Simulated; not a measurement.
## Effect of biaxial strain +1.83 %, plane normal [001], relaxed out of plane on TlInTe2

The reference is TlInTe2 (space group I4/mcm, No. 140; a = 8.403 Å, c = 7.133 Å). Axes: x, y, z lie along a, b, c of the conventional cell.

Perturbation: biaxial strain +1.83 %, plane normal [001], relaxed out of plane (Cartesian); in-plane vectors clamped, the third vector and the atoms free.

The values are results of PBEsol (PAW, scalar-relativistic without spin-orbit coupling), not measurements. k-mesh 6×6×6 (Γ-centred); smearing 0.05 eV (Fermi–Dirac).

```json
[
 {"quantity": "volume per atom", "base": "31.48 Å³", "changed": "32.34 Å³", "shift": "+0.86 Å³"},
 {"quantity": "space group", "base": "I4/mcm (No. 140)", "changed": "I4/mcm (No. 140)", "shift": "–"},
 {"quantity": "shortest interatomic distance", "base": "282.7 pm", "changed": "282.8 pm", "shift": "+0.1 pm"},
 {"quantity": "energy relative to the base (free energy F)", "base": "0 meV/atom", "changed": "+3.0 meV/atom", "shift": "+3.0 meV/atom"},
 {"quantity": "pressure (mean of the normal stresses, compression positive)", "base": "0.0 kbar", "changed": "-5.5 kbar", "shift": "-5.5 kbar"},
 {"quantity": "band gap", "base": "0.27 eV", "changed": "0.43 eV", "shift": "+0.16 eV"},
 {"quantity": "gap character", "base": "indirect, M → k = (0.167, 0.167, 1/3) in the run's primitive reciprocal basis", "changed": "indirect, M → Z", "shift": "–"},
 {"quantity": "smallest direct gap", "base": "0.39 eV", "changed": "0.47 eV", "shift": "+0.08 eV"},
 {"quantity": "width of the top valence band", "base": "1.22 eV", "changed": "1.02 eV", "shift": "-0.20 eV"},
 {"quantity": "electron mass", "base": "–", "changed": "0.26 mₑ out of plane, 0.20 mₑ in plane (off the base's special points)", "shift": "–"},
 {"quantity": "hole mass", "base": "1.4 mₑ along c, 0.22 mₑ across (at M)", "changed": "2.2 mₑ out of plane, 0.24 mₑ in plane (at M)", "shift": "–"},
 {"quantity": "out-of-plane strain", "base": "–", "changed": "-0.93 %", "shift": "–"},
 {"quantity": "ratio −ε⊥/ε∥", "base": "–", "changed": "0.51", "shift": "–"},
 {"quantity": "mean in-plane stress (compression positive)", "base": "–", "changed": "-0.8 GPa", "shift": "–"}
]
```

Final structure (turned so that z lies along the plane normal):

```
TlInTe2
1.0
    8.55672     0.00000     0.00000
    0.00000     8.55672     0.00000
    4.27836    -4.27836     3.53327
Tl In Te
2 2 4
Direct
  0.25000   0.75000   0.50000
  0.75000   0.25000   0.50000
  0.25000   0.25000   0.50000
  0.75000   0.75000   0.50000
  0.18254   0.31746   0.00000
  0.81746   0.68254   0.00000
  0.68254   0.18254   0.00000
  0.31746   0.81746   0.00000
```

Spin-orbit coupling, missing from the scalar runs, can matter with Te and Tl. Masses are band curvatures over ±0.01 Å⁻¹ around the edge. No phonon test of stability was made. The zero or small gap of TlInTe2 can change with the level of theory.
